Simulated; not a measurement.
**CsCl-type TlI (high-temperature phase)**

Level of theory: PBEsol (plane waves, PAW).

Run with plane-wave cutoff 500 eV, 12×8×1 k mesh (along the axes of the cell as run), Fermi–Dirac smearing 0.05 eV, scalar-relativistic PAW data made under PBE.

Cell: relaxed at this level.

| Quantity | Value |
|---|---|
| surface energy of the (110) face | 0.14 J/m² |

The slab of 12 atoms is relaxed and unreconstructed.

Spin–orbit coupling is not included; it can shift volumes and moduli of such heavy elements.

Computed values are for the static lattice.

The result took around 22 core-minutes (rough).

The program is a quantum-chemistry and plane-wave code.
